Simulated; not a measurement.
**H on the 1x1 (100) surface of rock-salt YN (cut with top plane N + Y), one in a 2x2 cell, started at the site 'hollow N-N-Y-Y'**

The numbers are results of PBE (plane waves to 420 eV, PAW), not measurements.

Slab: 33 atoms, 7.2 Å thick at the start under the adsorbate (thin: gaps and levels are the slab's own); k 3x3x1, smearing 0.01 eV, dipole-corrected; 16 atoms held, the rest relaxed; start symmetry kept, larger cells not searched; spin-polarised, ending with about 1.0 μB a cell, a value that depends on the mesh; orders that need a larger cell were not tried, no spin-orbit, no U, no dispersion correction. The slab shows no gap on its mesh. At the end it is bonded to 2 Y. In PBE this state lies 1.67 eV over the lowest of the starts that converged ('top N').

- adsorption energy against ½ H2(g): 1.44 eV
- work function of the top face: 3.86 eV
- change of the step from the bottom to the top vacuum level, against the clean slab: 0.70 eV
- energy released by relaxation: 0.10 eV
- height of the binding atom over the mean of the host atoms within 0.3 Å of the top one: 1.599 Å
- nearest host atoms of the binding atom: Y at 2.29 Å, Y at 2.29 Å, N at 2.46 Å
- largest move of a host atom: 0.09 Å
- cost: around 21 core-minutes (rough)

A negative adsorption energy means that the adsorbate is more stable on the surface than in its reference.
